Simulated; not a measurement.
Band offsets of AlAs less GaAs at a (0001) junction, both in the wurtzite type (GaAs and AlAs held in this type, which need not be the stable form) on the lattice of GaAs, plain interfaces, from a 4/12 superlattice relaxed at PBE. Every level ran on that geometry; hybrids on coarser meshes.

Values marked by level come from PBE (plane waves to 420 eV, PAW); HSE06 (plane waves to 420 eV, PAW); HSE06 with spin-orbit coupling (plane waves to 420 eV, PAW). Geometries and values that name no level are of the first. Values not marked SOC have no spin–orbit coupling; PBE gaps are too small against experiment. Its k-point mesh 9×9×1, Fermi–Dirac width 0.01 eV. HSE06 ran on meshes of its own (6×6×3, 6×6×1); its edges and gaps are taken over the mesh and over extra points off it, mostly where PBE has its edges.

```csv
level,valence offset (eV),conduction offset (eV),alignment
PBE,-0.43,–,–
"HSE06 edges, PBE line-up",___,___,___
HSE06,___,___,–
HSE06+SOC,___,___,___
```

Question: What belongs in the gaps?

Answer: 
- HSE06 edges, PBE line-up, valence offset (eV): -0.47
- HSE06 edges, PBE line-up, conduction offset (eV): +0.91
- HSE06 edges, PBE line-up, alignment: type I
- HSE06, valence offset (eV): -0.47
- HSE06, conduction offset (eV): +0.91
- HSE06+SOC, valence offset (eV): -0.49
- HSE06+SOC, conduction offset (eV): +0.91
- HSE06+SOC, alignment: type I

Against the last row, PBE's valence offset differs by +0.06 eV (PBE less that row).
